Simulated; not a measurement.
Antifluorite Na2S was calculated with r²SCAN-D4 (plane waves, PAW).

Numerical settings: plane-wave cutoff 500 eV, 8×8×8 k mesh, gaussian smearing 0.02 eV, scalar-relativistic PAW data made under PBE.

Cell (relaxed at this level):

```
Na2S
1.0
    0.00000     3.24685     3.24685
    3.24685     0.00000     3.24685
    3.24685     3.24685     0.00000
Na S
2 1
Direct
  0.25000   0.25000   0.25000
  0.75000   0.75000   0.75000
  0.00000   0.00000   0.00000
```

Problem. Estimate the band gap that the calculation returns.

Solution. 
- band gap = 3.12 eV (on the SCF k mesh)

Computed values are for the static lattice.

The result took around 13 core-seconds (rough).
